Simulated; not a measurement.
We look at the strain energy of Zn, cell A over cell B. The value is E(A) − E(B), in meV per atom.

A: Zn (hcp, P6₃/mmc), 2 atoms in the cell, strained: lattice held at the given values, k-point mesh 19×19×10 on the run's own vectors.
```xyz
2
Lattice="2.7813 0.0000 0.0000 -1.3907 2.4087 0.0000 0.0000 0.0000 4.5419" Properties=species:S:1:pos:R:3 pbc="T T T"
Zn     0.0000     0.0000     0.0000
Zn     0.0000     1.6058     2.2709
```

B: Zn (hcp, P6₃/mmc), 2 atoms in the cell, k-point mesh 30×30×12 on the run's own vectors.
```xyz
2
Lattice="2.6465 0.0000 0.0000 -1.3233 2.2919 0.0000 0.0000 0.0000 5.0263" Properties=species:S:1:pos:R:3 pbc="T T T"
Zn     0.0000     1.5280     3.7698
Zn     1.3233     0.7640     1.2566
```

Computed with an electronic-structure code (plane waves, PAW), its PAW set soft_1, cutoff 420 eV, 500 eV for r2SCAN. The structures are at rest with PBE, within the held lattices; other levels are single points on them. Neutral cells; Fermi-Dirac smearing of at most 0.10 eV in the solids, energies taken to zero width. The lattices are those relaxed with PBE or held as stated, so at other levels the solids can be strained, which adds to the spread. A dispersion term (D3(BJ), or D4 for r2SCAN) was computed beside these levels and is taken off wherever the name lacks it. Nuclei at rest; no vibrational terms.

Predict the value from PBE.

18 meV/atom for A less B, so Zn (hcp, P6₃/mmc) (B) lies lower.

How does the value move with the functional?


```
Functional  value (meV/atom)  less PBE
----------  ----------------  --------
r2SCAN                    25         7
```

The levels span 7 meV/atom, from PBE (18) to r2SCAN (25).

The program is an electronic-structure code.
